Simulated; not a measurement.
Consider CsSnI₃ in the cubic perovskite structure (space group Pm-3m, No. 221; a = 6.271 Å). Axes: x, y, z lie along the cube axes.

(Cell as relaxed with PBE.)

Levels (PAW, earlier PAW set): PBE (420 eV, no SOC); r2SCAN (500 eV, no spin-orbit coupling).

Each level relaxes its own structure. The unloaded PBE cell still holds a residual pressure of 0.11 GPa, so it is slightly too small; strains and gap shifts measured from it would mix this with the effect of the load, and are given for r2SCAN only.

| base | PBE | r2SCAN |
|---|---|---|
| volume per atom | 49.33 Å³ | 48.25 Å³ |
| lattice parameter a | 6.271 Å | 6.225 Å |
| band gap | 0.45 eV | 0.46 eV |

Modification: uniaxial stress, 0.5 GPa tension along x; all other stress components relax to zero.

| quantity | PBE | r2SCAN |
|---|---|---|
| hole mass | 0.056 mₑ (at R) | 0.047 mₑ (at R) |
| strain response (xx, yy, zz) | not given | (+1.33, −0.15, −0.15) % |
| band gap | 0.46 eV | 0.44 eV |
| shift of the gap caused by the change | not given | -0.02 eV |
| shortest interatomic distance | 3.137 Å | 3.108 Å |

Under the load, PBE's band gap lies 0.014 eV above r2SCAN's; PBE's shortest interatomic distance lies 0.029 Å above r2SCAN's (0.9 %). Neither level is exact; r2SCAN is the comparison here, not a measurement.

Spin-orbit coupling, missing from the scalar runs, can matter with I. Masses are band curvatures over ±0.01 Å⁻¹ around the edge. Beyond what the load breaks, stability against distortions was not tested. Many cubic perovskites are stable only at high temperature; tilts and polar distortions were not tested.
